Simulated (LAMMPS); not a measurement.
Consider 320 Au atoms arriving one at a time, 3 ps apart with 0.2 eV each, on 1065 Å² of the (001) face of Au (fcc) held at 670 K in molecular dynamics.

Method: classical MD, pair style meam, file library.meam (library.meam-Au); code LAMMPS.

Problem. Predict the share of arrivals that stuck, the substrate atoms found in the film, the share of arrivals found in the old top layer, having swapped places with substrate atoms.

Solution. share of arrivals that stuck: 320 of 320; substrate atoms found in the film: 13; share of arrivals found in the old top layer: 13 of 320, with none deeper.

Caution: growth rates of MD are many orders above those of real deposition. Caution: the potential MEAM library.meam-Au is a first-neighbour MEAM set with a 4 Å cutoff, used here without a parameter file and away from the static properties it was fitted to.
